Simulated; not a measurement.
```xyz
3
Lattice="0.0000 2.9069 2.9069 2.9069 0.0000 2.9069 2.9069 2.9069 0.0000" Properties=species:S:1:pos:R:3 pbc="T T T"
W      0.0000     0.0000     0.0000
Se     1.4534     1.4534     1.4534
Se     4.3603     4.3603     4.3603
```

Spin-polarised, with starting moments of sign W+ Se0 Se0.

A single point on hypothetical Fm-3m WSe2 with a change (pressure 30 GPa), its geometry relaxed with PBEsol at that pressure. The PBEsol relaxation ended non-magnetic, whereas the r2SCAN single point is ferromagnetic, with 1.5 μB per cell.

Level of theory: r2SCAN (PAW; 500 eV plane waves; no SOC), earlier PAW set. Γ-centred 13×13×13 mesh, Fermi–Dirac width 0.05 eV.

Problem. Predict the band gap and pressure.

Solution. 
```json
{
 "band_gap": "zero",
 "pressure": "40.3 GPa"
}
```

The magnetic state is the one reached from the starting moments; the real material's order can differ, and small cells can't hold many antiferromagnetic ones. Single points use the geometry relaxed with PBEsol. Load acts through the strain it causes; cell and atoms are relaxed under it. Stability against distortions was not tested. Competing high-pressure phases were not computed. The cell was made from WSe$_{2}$ (space group Fm-3m, No. 225; ferromagnetic; a hypothetical phase, not in the database extracts checked) by this change: pressure 30 GPa.
